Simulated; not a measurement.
# A computed series for TiB2: response to strain

The parent structure is TiB2 (space group P6/mmm, No. 191; a = 3.017 Å, c = 3.185 Å). Axes: x lies along a and z along c of the hexagonal cell.

Strains are applied to the cell and any free atomic positions relax.

Calculations: PBEsol (PAW, scalar-relativistic without spin-orbit coupling).

Candidates:
(a) uniaxial strain ε_zz = +1.00 %
(b) uniaxial strain ε_zz = +0.50 %
(c) uniaxial strain ε_zz = −2.50 %

Notes on the quantities. energy relative to the base: free energy F.

**Question.** Order them by energy relative to the base, highest first.

**Answer.** (c) uniaxial strain ε_zz = −2.50 % (+8.0 meV/atom), (a) uniaxial strain ε_zz = +1.00 % (+1.2 meV/atom), (b) uniaxial strain ε_zz = +0.50 % (+0.3 meV/atom)

The mesh was chosen for an insulator and is coarse for the gapless case. Without a gap, meshes like the base's 13×13×10 leave anisotropic stresses uncertain by several tenths of a GPa, and small strain energies with them. Whether these cells are dynamically stable was not tested. All final runs are without spin polarisation.
